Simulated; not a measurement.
WC, response to strain

Consider WC (space group P-6m2, No. 187; a = 2.9225 Å, c = 2.8462 Å; relaxed with 0.1 eV smearing). Axes: x lies along a and z along c of the hexagonal cell.

Strains are applied to the cell and any free atomic positions relax.

Method: PBE/PAW, no spin-orbit coupling.

Notes on the quantities. energy relative to the base: free energy F.

| uniaxial strain ε_xx (%) | energy relative to the base (meV/atom) |
|---|---|
| 0 | 0.0 |
| 0.5 | ? |
| 1 | 2.2 |
| 1.5 | 5.0 |
| 2 | 8.8 |
| 2.5 | 13.5 |
| 3 | 19.2 |

Question: Fit ΔE = Aε² + Bε³ (ε in %) to the rows shown and predict the withheld row.

Answer: Least squares on the printed values gives A = 2.31 and B = -0.058 meV/atom (largest residual 0.0 meV/atom); this predicts 0.6 meV/atom, and the run gives 0.6 meV/atom, in agreement.

No phonon test of stability was made. The final runs are not spin-polarised.
